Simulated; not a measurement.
## Response to strain in InP

Consider InP in the zinc blende structure (space group F-43m, No. 216; a = 5.960 Å). Axes: x, y, z lie along the cube axes.

Strains are applied to the cell and any free atomic positions relax; under stress the whole cell relaxes.

Method: plane-wave PAW DFT at the PBE level (unnamed code 420 eV), spin-orbit coupling left out.

Notes on the quantities. energy relative to the base: free energy F.

```tsv
case	electron mass	band gap	energy relative to the base
base	0.037 mₑ (at Γ)	0.44 eV	0 meV/atom
isotropic strain +0.67 %	0.029 mₑ (at Γ)	0.33 eV	+1.9 meV/atom
uniaxial strain ε_yy = −1.15 %	0.039 mₑ along y, 0.043 mₑ across (at Γ)	0.47 eV	+1.0 meV/atom
uniaxial stress, 1 GPa tension along x	0.039 mₑ along x, 0.032 mₑ across (at Γ)	0.37 eV	+1.4 meV/atom
uniaxial stress, 8 GPa compression along z	–	zero	+0.490 eV/atom
```

A case with no gap was solved on a k-mesh chosen for an insulator, which is coarse for it. Masses are band curvatures over ±0.01 Å⁻¹ around the edge. Beyond what the load breaks, stability against distortions was not tested. All final runs are without spin polarisation. Under uniaxial stress, 8 GPa compression along z the cell changed shape so far that it is another structure.
